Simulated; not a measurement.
## TaAs, response to strain

Start from TaAs (space group I4_1md, No. 109; a = 3.463 Å, c = 11.733 Å; relaxed with 0.1 eV smearing). Axes: x, y, z lie along a, b, c of the conventional cell.

Strains are applied to the cell and any free atomic positions relax; under stress the whole cell relaxes.

Calculations: PBE/PAW, scalar-relativistic without spin-orbit coupling.

Notes on the quantities. energy relative to the base: free energy F; pressure: mean of the normal stresses, compression positive.

| change | shortest interatomic distance | energy relative to the base | space group | pressure |
|---|---|---|---|---|
| base | 2.622 Å | 0 meV/atom | I4_1md (No. 109) | 0.0 GPa |
| uniaxial strain ε_yy = −1.40 % | ___ | ___ | Imm2 (No. 44) | 2.7 GPa |
| tensor shear ε_xz = +0.89 % | 2.610 Å | +1.6 meV/atom | Cm (No. 8) | 0.0 GPa |
| tensor shear ε_xz = +1.59 % | 2.601 Å | ___ | Cm (No. 8) | 0.1 GPa |
| uniaxial stress, 5 GPa tension along z | ___ | +8.5 meV/atom | I4_1md (No. 109) | – |

**Question.** Complete the table.

**Answer.** 
- uniaxial strain ε_yy = −1.40 %, shortest interatomic distance: 2.608 Å
- uniaxial strain ε_yy = −1.40 %, energy relative to the base: +3.2 meV/atom
- tensor shear ε_xz = +1.59 %, energy relative to the base: +5.2 meV/atom
- uniaxial stress, 5 GPa tension along z, shortest interatomic distance: 2.633 Å

Stability under load was not tested beyond the relaxation. The final runs are not spin-polarised.
